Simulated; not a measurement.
**GaCuSe2: point defects**

The reference is a 16-atom supercell of GaCuSe2 in the chalcopyrite structure (space group I-42d, No. 122; a = 5.672 Å, c = 11.263 Å) at its relaxed geometry.

One neutral defect a cell, atoms relaxed at fixed cell.

Computed with PBE, PAW, 420 eV (no spin-orbit coupling).

```json
[
 {"variant": "perfect supercell", "pressure": "0.0 GPa", "largest displacement of a host atom from its site in the perfect cell": "–"},
 {"variant": "Se on a Cu site (antisite)", "pressure": "___", "largest displacement of a host atom from its site in the perfect cell": "___"},
 {"variant": "Se interstitial (started 2.43 Å from the nearest host atom)", "pressure": "4.6 GPa", "largest displacement of a host atom from its site in the perfect cell": "0.88 Å"},
 {"variant": "Cu vacancy", "pressure": "-1.5 GPa", "largest displacement of a host atom from its site in the perfect cell": "0.11 Å"},
 {"variant": "Ga interstitial (started 2.43 Å from the nearest host atom)", "pressure": "4.6 GPa", "largest displacement of a host atom from its site in the perfect cell": "0.94 Å"},
 {"variant": "Se on a Ga site (antisite), symmetric start", "pressure": "2.0 GPa", "largest displacement of a host atom from its site in the perfect cell": "0.33 Å"}
]
```

Q: Complete the table.

A: 
- Se on a Cu site (antisite), pressure: 2.4 GPa
- Se on a Cu site (antisite), largest displacement of a host atom from its site in the perfect cell: 1.10 Å

The cell is small, so the values are those of an ordered compound at a high defect concentration; dilute-limit values will differ. The mesh was chosen for an insulator and is coarse for the gapless case. Defects with a symmetric start kept the site's symmetry and may sit on a saddle; the others started slightly shaken. The final runs are not spin-polarised.
